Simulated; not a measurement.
Defect migration in zinc-blende AlSb: interstitial O, neutral cell. Computed with PBE, PAW (plane waves to 420 eV).

Settings: 64 host sites, the relaxed PBE lattice, one k-point at (0.250, 0.250, 0.250), smearing 0.01 eV, spin-restricted, no image-charge correction. Static, classical nuclei. Spin-orbit coupling is left out. The charge state is imposed; whether it is stable for some Fermi level was not computed. Sites that were not tried may lie lower.

Barriers: single points on a 2×2×2 k-point mesh shifted by half a step at the bands' geometries (they differ from the bands' own by up to 0.17 eV, and are uncertain by about as much).

Relaxed starting cell (atoms counted from 1):

```xyz
65
Lattice="12.4498 0.0000 0.0000 0.0000 12.4498 0.0000 0.0000 0.0000 12.4498" Properties=species:S:1:pos:R:3 pbc="T T T"
Al    -0.0078     0.0109     0.0154
Al    -0.0373    -0.1040     6.3277
Al    -0.0806     6.2706    -0.0522
Al    -0.0061     6.2045     6.2044
Al     6.1960     0.0170     0.0254
Al     6.2124    -0.0019     6.2262
Al     6.2522     6.2470    -0.0218
Al     6.1997     6.2060     6.2057
Sb     1.5134     1.4080     4.8039
Sb     1.5498     1.5638    10.8913
Sb     1.5551     7.7801     4.6543
Sb     1.5791     7.7685    10.8955
Sb     7.7624     1.5545     4.6671
Sb     7.7668     1.5449    10.9060
Sb     7.7708     7.7691     4.6731
Sb     7.8020     7.7985    10.8755
Al    -0.0820     2.9255     3.2964
Al    -0.0080     3.1034     9.3258
Al    -0.0067     9.3403     3.1138
Al     0.0014     9.3113     9.3603
Al     6.2108     3.1147     3.1050
Al     6.2720     3.0924     9.2910
Al     6.2819     9.3899     3.1281
Al     6.2214     9.3413     9.3308
Sb     1.8880     4.9901     1.2560
Sb     1.5469     4.6581     7.7689
Sb     1.5474    10.8915     1.5547
Sb     1.5725    10.8388     7.8310
Sb     7.7660     4.6675     1.5473
Sb     7.7848     4.6730     7.7554
Sb     7.7926    10.9257     1.5519
Sb     7.7767    10.8922     7.7778
Al     3.0728     0.0011     3.1342
Al     3.1122     0.0122     9.3344
Al     3.2485     6.3822     3.0979
Al     3.1164     6.2201     9.3018
Al     9.3287     0.0008     3.1214
Al     9.3221    -0.0163     9.3611
Al     9.3152     6.2064     3.1204
Al     9.3362     6.2256     9.3161
Sb     4.6195     1.5759     1.5692
Sb     4.6620     1.5663     7.7687
Sb     4.7721     7.8870     1.5220
Sb     4.6704     7.7850     7.7642
Sb    10.8618     1.5414     1.5623
Sb    10.8655     1.5362     7.8012
Sb    10.8636     7.7850     1.5767
Sb    10.9081     7.7738     7.7742
Al     3.2237     3.1284    -0.1401
Al     3.0760     3.0887     6.2018
Al     3.1211     9.3627    -0.0079
Al     3.1139     9.3350     6.2112
Al     9.3210     3.1006     0.0075
Al     9.3206     3.0992     6.2317
Al     9.3344     9.3540     0.0045
Al     9.3263     9.3176     6.2320
Sb     4.6349     4.6637     4.6428
Sb     4.7582     4.6975    10.7977
Sb     4.6677    10.8989     4.6566
Sb     4.6726    10.9111    10.8849
Sb    10.8533     4.6516     4.6835
Sb    10.8655     4.6478    10.8753
Sb    10.8721    10.8741     4.6774
Sb    10.9062    10.8911    10.9016
O      1.2768     3.7071     2.6183
```

End state 1 differs by these moves (Å; atoms that move under 0.08 Å are left out):

| atom | element | Δx | Δy | Δz |
|---|---|---|---|---|
| 2 | Al | -0.04 | 0.05 | -0.06 |
| 3 | Al | 0.04 | 0.06 | -0.05 |
| 9 | Sb | 0.37 | -0.15 | 0.19 |
| 12 | Sb | -0.01 | 0.06 | -0.06 |
| 17 | Al | 0.00 | 0.37 | -0.37 |
| 22 | Al | 0.01 | 0.04 | 0.10 |
| 23 | Al | -0.01 | -0.10 | -0.04 |
| 25 | Sb | -0.37 | -0.19 | 0.15 |
| 28 | Sb | 0.01 | 0.06 | -0.06 |
| 33 | Al | 0.15 | -0.14 | -0.01 |
| 35 | Al | -0.17 | -0.18 | -0.01 |
| 42 | Sb | 0.11 | -0.04 | 0.12 |
| 43 | Sb | -0.11 | -0.12 | 0.04 |
| 49 | Al | -0.15 | 0.01 | 0.14 |
| 50 | Al | 0.17 | 0.01 | 0.18 |
| 58 | Sb | -0.09 | -0.04 | 0.10 |
| 59 | Sb | 0.09 | -0.10 | 0.04 |
| 65 | O | 0.00 | -1.09 | 1.09 |

Question: Predict the forward and backward barriers to end state 1 from PBE, PAW.

Answer: forward 1.12 eV, backward 1.12 eV; at the saddle point atom 65 has neighbours Al at 1.72 Å. The program found a first-order saddle point.
